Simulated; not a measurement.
MoS2 (P6_3/mmc), PBEsol+D3BJ, rigid bands: N_c = 5.69e19 cm⁻³ at 300 K and an electron conductivity mass of 0.562 mₑ along y (a = (3.11, 0.00, 0.00) Å; b = (-1.55, 2.69, 0.00) Å; c = (0.00, 0.00, 11.71) Å).

Q: For 1e17 electrons per cm³ at 300 K, place the Fermi level, estimate the Seebeck coefficient of a parabolic band with constant τ, and give mobility and conductivity for τ = 50 fs.

A: The level lies k_BT ln(N_c/n) = 0.164 eV below the conduction-band minimum. S ≈ −(k_B/e)[ln(N_c/n) + 5/2] = -762 μV/K, against -759 μV/K from the full bands (mean over directions). μ = eτ/m = 156 cm²/(V·s) and σ = neμ = 2.51 S/cm. τ is assumed, not computed.

Band transport and this doping are assumed; polarons and phonon drag are left out. Spin-orbit coupling is left out. Geometry: cell and atoms relaxed with PBEsol+D3(BJ).
